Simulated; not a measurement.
Start of a relaxation of tetragonal BaTiO3 (0 0 1) on cubic ScF3 (0 0 1) (film strained to the substrate, started from cuts of the bulks and a machine-learned relaxation), prepared with a machine-learned potential:

```yaml
crystal:
  lattice:
    - [4.06248, 0.00000, -0.04191]
    - [0.00000, 4.06248, -0.03499]
    - [1.40309, -0.24171, 28.22435]
  atoms:
    - { symbol: Sc, position: [0.92199, 0.94630, 0.05943] }
    - { symbol: F, position: [0.94032, 0.44349, 0.04563] }
    - { symbol: F, position: [0.43019, 0.95226, 0.04062] }
    - { symbol: Sc, position: [0.91189, 0.99556, 0.20444] }
    - { symbol: F, position: [0.91478, 0.49482, 0.19871] }
    - { symbol: F, position: [0.41344, 0.99702, 0.19868] }
    - { symbol: F, position: [0.92658, 0.97784, 0.12760] }
    - { symbol: Sc, position: [0.87136, 0.00826, 0.34834] }
    - { symbol: F, position: [0.86916, 0.50816, 0.34625] }
    - { symbol: F, position: [0.37233, 0.00703, 0.34603] }
    - { symbol: F, position: [0.89221, 0.00146, 0.27415] }
    - { symbol: Sc, position: [0.84987, 0.04472, 0.49275] }
    - { symbol: F, position: [0.86190, 0.54539, 0.50093] }
    - { symbol: F, position: [0.35529, 0.04537, 0.48615] }
    - { symbol: F, position: [0.86455, 0.02007, 0.41990] }
    - { symbol: Ba, position: [0.38367, 0.06937, 0.64846] }
    - { symbol: Ti, position: [0.91683, 0.55733, 0.57990] }
    - { symbol: O, position: [0.85999, 0.56418, 0.64432] }
    - { symbol: O, position: [0.86721, 0.05287, 0.56565] }
    - { symbol: O, position: [0.35398, 0.55467, 0.57761] }
    - { symbol: Ba, position: [0.34956, 0.09772, 0.79393] }
    - { symbol: Ti, position: [0.87614, 0.59561, 0.72426] }
    - { symbol: O, position: [0.83583, 0.58590, 0.79025] }
    - { symbol: O, position: [0.84944, 0.06378, 0.71886] }
    - { symbol: O, position: [0.33818, 0.57243, 0.71901] }
    - { symbol: Ba, position: [0.31930, 0.12710, 0.93664] }
    - { symbol: Ti, position: [0.84026, 0.62044, 0.86861] }
    - { symbol: O, position: [0.79960, 0.61051, 0.93425] }
    - { symbol: O, position: [0.81899, 0.09177, 0.86543] }
    - { symbol: O, position: [0.31086, 0.59857, 0.86545] }
```

All values below come from PBE (plane waves to 420 eV, PAW). Scalar-relativistic, without spin–orbit coupling; the runs are not spin-polarised. Its k-point mesh 6×6×1, Fermi–Dirac width 0.05 eV.

Held fixed: cell quantities a, b, gamma; free forces relaxed under 0.04 eV/Å.

Question: What does it relax into, and how much energy is released?

Answer: The energy falls by 1.797 eV, and the end has space group P1.

```yaml
crystal:
  lattice:
    - [4.06129, -0.00146, -0.10695]
    - [-0.00206, 4.05997, -0.14723]
    - [0.93633, -1.03427, 26.81395]
  atoms:
    - { symbol: Sc, position: [0.86957, 0.80132, 0.03340] }
    - { symbol: F, position: [0.86929, 0.30179, 0.03427] }
    - { symbol: F, position: [0.36954, 0.80145, 0.03425] }
    - { symbol: Sc, position: [0.86187, 0.87920, 0.18685] }
    - { symbol: F, position: [0.86183, 0.37929, 0.18697] }
    - { symbol: F, position: [0.36188, 0.87927, 0.18696] }
    - { symbol: F, position: [0.86580, 0.84107, 0.11130] }
    - { symbol: Sc, position: [0.85441, 0.95617, 0.33874] }
    - { symbol: F, position: [0.85426, 0.45644, 0.33926] }
    - { symbol: F, position: [0.35439, 0.95633, 0.33871] }
    - { symbol: F, position: [0.85817, 0.91784, 0.26295] }
    - { symbol: Sc, position: [0.83968, 0.03371, 0.49143] }
    - { symbol: F, position: [0.85655, 0.53747, 0.49902] }
    - { symbol: F, position: [0.34444, 0.03078, 0.48451] }
    - { symbol: F, position: [0.85031, 0.99415, 0.41467] }
    - { symbol: Ba, position: [0.39862, 0.11443, 0.65498] }
    - { symbol: Ti, position: [0.92476, 0.57883, 0.58284] }
    - { symbol: O, position: [0.88288, 0.61258, 0.65122] }
    - { symbol: O, position: [0.86740, 0.07148, 0.56804] }
    - { symbol: O, position: [0.36130, 0.57771, 0.58065] }
    - { symbol: Ba, position: [0.38282, 0.18736, 0.80272] }
    - { symbol: Ti, position: [0.88837, 0.65168, 0.73044] }
    - { symbol: O, position: [0.88281, 0.68842, 0.80487] }
    - { symbol: O, position: [0.88670, 0.15056, 0.72818] }
    - { symbol: O, position: [0.38532, 0.65083, 0.72876] }
    - { symbol: Ba, position: [0.37429, 0.25916, 0.94816] }
    - { symbol: Ti, position: [0.87819, 0.72405, 0.87704] }
    - { symbol: O, position: [0.87386, 0.76505, 0.95996] }
    - { symbol: O, position: [0.87808, 0.22581, 0.88059] }
    - { symbol: O, position: [0.37833, 0.72575, 0.88051] }
```
